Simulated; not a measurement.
Start of a relaxation of zinc blende GaSb, (001) cell, strained to InSb +1.0% (held in plane at the lattice of InSb strained by +1 %):

```yaml
crystal:
  lattice:
    - [4.74343, 0.00000, 0.00000]
    - [0.00000, 4.74343, 0.00000]
    - [0.00000, 0.00000, 5.88193]
  atoms:
    - { symbol: Ga, position: [0.00000, 0.00000, 0.00000] }
    - { symbol: Sb, position: [0.50000, 0.00000, 0.25000] }
    - { symbol: Ga, position: [0.50000, 0.50000, 0.50000] }
    - { symbol: Sb, position: [0.00000, 0.50000, 0.75000] }
```

Level of theory: PBE (plane waves to 420 eV, PAW). No spin–orbit coupling. Its k-point mesh 7×7×5, Fermi–Dirac width 0.01 eV.

Held fixed: cell quantities a, b, angles; free forces relaxed under 0.01 eV/Å.

### Question
What does it relax into, and how much energy is released?

### Answer
The energy falls by 0.008 eV, and the end has space group I-4m2, which the start had and the run cannot lower.

```yaml
crystal:
  lattice:
    - [4.74343, 0.00000, 0.00000]
    - [0.00000, 4.74343, 0.00000]
    - [0.00000, 0.00000, 5.75905]
  atoms:
    - { symbol: Ga, position: [0.00000, 0.00000, 0.00000] }
    - { symbol: Sb, position: [0.50000, 0.00000, 0.25000] }
    - { symbol: Ga, position: [0.50000, 0.50000, 0.50000] }
    - { symbol: Sb, position: [0.00000, 0.50000, 0.75000] }
```
